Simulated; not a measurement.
Formation energy of the localised charge states of Ti_Al+V_N in wurtzite AlN (start: the Al site; N 1.90 Å away; 96-site cell, 2×2×2 shifted sampling) against the Fermi level, Al-rich (Δμ(Al) = 0.00 eV, Δμ(N) = -2.74 eV, Δμ(Ti) = -1.58 eV, bounded by TiAl3 (I4/mmm); only phases computed here count, gases as isolated molecules at 0 K). All values below come from PBE, PAW (plane waves to 420 eV).

Charges with a result: +2, +1, 0, −1. Others weren't obtained, and one of them could lie lower, also by skipping a charge.

Cell and caveats: 96-site cell; 2×2×2 shifted k-points; host gap 4.03 eV; charged states image-corrected; no Hubbard U; finite-size errors of tenths of an eV; flagged in the runs: a host whose relaxation on this sampling wasn't shown to rest.

```csv
E_F − E_VBM (eV),q = +2,q = +1,q = 0,q = −1
0.00,0.41,2.05,4.28,7.54
0.50,1.42,2.56,4.28,7.04
1.01,2.43,3.06,4.28,6.54
1.51,3.44,3.56,4.28,6.03
2.02,4.44,4.07,4.28,5.53
2.52,5.45,4.57,4.28,5.02
3.03,6.46,5.08,4.28,4.52
3.53,7.47,5.58,4.28,4.01
4.03,8.48,6.09,4.28,3.51
```

Crossings of the lowest lines: (+2/+1) at 1.64 eV; (+1/0) at 2.23 eV; (0/−1) at 3.26 eV.
